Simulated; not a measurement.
Consider the following.

```
CELL_PARAMETERS angstrom
      3.27907     0.00000     0.00000
     -1.63954     2.83976     0.00000
      0.00000     0.00000     7.00447
ATOMIC_POSITIONS crystal
  Se 0.66667 0.33333 0.25942
  W  0.33333 0.66667 0.50000
  Se 0.66667 0.33333 0.74058
```

No spin polarisation.

Calculations: PBE-D3(BJ) (PAW; 420 eV plane waves; scalar-relativistic without spin-orbit coupling), earlier PAW set. Settings: 12×12×5 k-points, 0.05 eV Fermi–Dirac smearing.

Question: Predict the band gap and gap character.

Answer: 
* **Band gap**: 1.24 eV
* **Gap character (in this cell's own zone, which can be folded)**: indirect, A → K–Γ (47 % along)

With W present, leaving out spin-orbit coupling can change the band edges. No phonon test of stability was made. The cell was made from WSe2 in the 2H-MoS2 type structure (space group P6_3/mmc, No. 194; layered, stacked along the Cartesian z axis) by this change: the layers are restacked (one layer a cell, next layer not shifted, start P-6m2; a/√3 is a third of the long diagonal of a hexagonal layer's cell, and shifts in brackets are in units of the in-plane vectors) and relaxed.
